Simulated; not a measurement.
## MgSe: energy against strain

MgSe (rock salt, Fm-3m, 19.588 Å³/atom at rest) under an equal strain ε in the (001) plane with the normal axis free, as in a coherent film. LDA in a plane-wave DFT program (PAW, default set), 420 eV, 11×11×11 Γ-centred mesh, Fermi-Dirac smearing 0.05 eV; ions are relaxed within the symmetry of each cell.

Here s stands for strain and y for E less E0.

```csv
strain (%),E less E0 (meV/atom)
-3.00,?
-1.50,4.46
-1.00,1.94
-0.50,0.48
0.00,0.00
0.50,0.46
1.00,1.79
1.50,3.95
```

The 7 complete rows are fitted with a parabola, y against s. Least squares gives y = 0.000 - 0.1321·s + 1.8681·s². Residuals (row less fit): 0.059, -0.060, -0.053, 0.000, 0.059, 0.054, -0.055; standard error 0.069 (degrees of freedom: 4). Twice the quadratic coefficient over the volume, 2 × 1.8681 meV × 10⁴ × 0.1602 / 19.588 Å³, is twice the biaxial elastic modulus of this plane = 306 ± 5 GPa.

Problem. Predict the withheld y at s = -3.00 from the fit, and compare with the calculation.

Solution. y = 0.000 - 0.1321 × (-3.0) + 1.8681 × (-3.0)² = 17.209 meV/atom. The calculation gives 18.96 meV/atom, 1.751 meV/atom above the prediction (9.2 % of the range of y in the table). The row lies outside the fitted rows, so this is an extrapolation. From the scatter of the fitted rows alone, a prediction at this place has a standard error of 0.266 meV/atom, so the miss is 6.6 times that.

One order more, fitted to all 13 runs of the series, follows each within 0.02, so the miss is the next term of a smooth law. Rows are the converged runs of the series near zero and its far end; series whose fitted rows scatter by over a few per cent of the range, as at a crossing or softening among them, aren't shown in this form. Most that stay on the fit to the last digits aren't either.
